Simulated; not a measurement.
Starting geometry of a relaxation of a model of amorphous Si$_{20}$B$_{10}$N$_{30}$, as a machine-learned potential (CHGNet) left it. It is a model cell: composition and starting density were chosen by hand, and all elements were melted together. Formal charges leave 20 electrons over.

```
CELL_PARAMETERS angstrom
      9.10240     0.00000     0.00000
      0.00000     9.10240     0.00000
      0.00000     0.00000     9.10240
ATOMIC_POSITIONS crystal
  Si 0.64736 0.57718 0.01111
  Si 0.28750 0.02304 0.16381
  Si 0.06597 0.23377 0.22126
  Si 0.72560 0.29578 0.62830
  Si 0.46362 0.87540 0.41644
  Si 0.99016 0.98665 0.70395
  Si 0.01602 0.64408 0.63774
  Si 0.14399 0.82872 0.93442
  Si 0.36030 0.48170 0.67670
  Si 0.55092 0.11844 0.14414
  Si 0.93825 0.34932 0.40025
  Si 0.64263 0.69208 0.60086
  Si 0.23426 0.10152 0.47799
  Si 0.24854 0.43424 0.30676
  Si 0.83014 0.56490 0.34157
  Si 0.41118 0.78182 0.14067
  Si 0.06591 0.29893 0.69217
  Si 0.56672 0.37475 0.89631
  Si 0.49438 0.53126 0.36610
  Si 0.27007 0.29580 0.97464
  B  0.42348 0.72921 0.83175
  B  0.64527 0.17465 0.36786
  B  0.38651 0.28790 0.41008
  B  0.03545 0.13389 0.94663
  B  0.70020 0.00377 0.59003
  B  0.92678 0.65065 0.05309
  B  0.80458 0.11195 0.10945
  B  0.23789 0.85157 0.65308
  B  0.10388 0.49975 0.45790
  B  0.71262 0.09975 0.84414
  N  0.43389 0.41264 0.51677
  N  0.65557 0.24199 0.79377
  N  0.28974 0.81155 0.80288
  N  0.95519 0.15531 0.08488
  N  0.68090 0.14608 0.52061
  N  0.37808 0.39290 0.84775
  N  0.49616 0.71860 0.98256
  N  0.16950 0.08785 0.29622
  N  0.23937 0.85373 0.09603
  N  0.07644 0.82976 0.63242
  N  0.09327 0.12838 0.60658
  N  0.02105 0.68492 0.94876
  N  0.81311 0.62366 0.14996
  N  0.05119 0.98840 0.88327
  N  0.69380 0.07133 0.99876
  N  0.10830 0.26051 0.87383
  N  0.31866 0.93143 0.53025
  N  0.66860 0.58933 0.43723
  N  0.62217 0.87493 0.52867
  N  0.99036 0.62469 0.44305
  N  0.42903 0.70663 0.31935
  N  0.47331 0.64289 0.70154
  N  0.72736 0.12120 0.24624
  N  0.89851 0.36073 0.63338
  N  0.79240 0.00531 0.72622
  N  0.18709 0.36416 0.13584
  N  0.37588 0.14423 0.04358
  N  0.46658 0.95536 0.22952
  N  0.50748 0.23306 0.31467
  N  0.15937 0.48836 0.63322
```

Computed with PBE, scalar-relativistic without spin-orbit coupling (plane waves to 420 eV, PAW). Sampling: the zone centre alone; Fermi-Dirac width 0.02 eV; no spin polarisation. The cell may change its volume, not its shape.

Cut-offs for bonds: Si-Si 2.60 Å, Si-B 2.28 Å, Si-N 2.16 Å, B-B 1.97 Å, B-N 1.76 Å, N-N 1.70 Å. Two cations that share two anions don't count as bonded, nor two that share one unless they lie closer than Si-Si 2.38 Å, Si-B 2.09 Å, B-B 1.80 Å.

Task: What does the relaxation do?

Result: The energy falls by 121 meV/atom in 34 steps, and the largest force component goes from 2.16 to 0.007 eV/Å. The calculation finished and met its thresholds. The volume changes by -6.5 %, to 705.4 Å³ (the energy change holds a step of up to some meV/atom where a fresh plane-wave basis is taken at the new cell). Stress components of up to 5.5 GPa stay. Mean coordination at one set of cut-offs (for Si and B, bonds among themselves count as well as those to N): Si 3.80 to 3.90, B 3.10 to 3.00, N 3.03 to 3.00. A later run seeded with moments lost them.

Task: Which 12 atoms move most, and how (Å, apart from the cell's own change and a common shift)?

Result: 
| atom | dx | dy | dz |
|---|---|---|---|
| Si7 | -0.72 | 0.60 | 0.28 |
| N31 | 0.49 | -0.43 | 0.64 |
| N59 | 0.11 | 0.81 | 0.05 |
| Si19 | 0.55 | -0.12 | -0.54 |
| N42 | -0.30 | 0.04 | -0.64 |
| Si10 | -0.07 | 0.14 | -0.68 |
| B29 | 0.20 | 0.33 | 0.38 |
| N53 | -0.43 | 0.04 | -0.32 |
| N50 | -0.03 | 0.00 | 0.49 |
| Si14 | -0.19 | -0.14 | 0.41 |
| B26 | -0.13 | 0.00 | -0.43 |
| Si1 | -0.05 | -0.05 | 0.44 |
